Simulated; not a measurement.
Take AgI in the rock salt structure (space group Fm-3m, No. 225; a = 6.0312 Å; a model cell, its experimental status unchecked) as the base.

All numbers come from an electronic-structure code, PBE-D3(BJ), PAW, cutoff 420 eV, no SOC.

One change was made to it. Results:

The band gap decreases by 0.265 eV to 0.29 eV; the smallest direct gap grows by 0.41 eV to 2.93 eV; the volume per atom drops by 2.377 Å³ to 25.05 Å³.

Problem. Name the change that was made.
(A) pressure −2 GPa
(B) pressure 0.3 GPa
(C) pressure 5 GPa

Solution. C, pressure 5 GPa. For comparison, the band gap in the other runs: pressure −2 GPa gives 0.70 eV; pressure 0.3 GPa gives 0.54 eV.

Spin-orbit coupling, missing from the scalar runs, can matter with I. Load acts through the strain it causes; cell and atoms are relaxed under it. No phonon test of stability was made. Competing high-pressure phases were not computed. The base started in Pnma and relaxed to Fm-3m at this level. This is not the structure that AgI has at room temperature and ambient pressure. The zero or small gap of AgI under pressure 5 GPa can change with the level of theory.
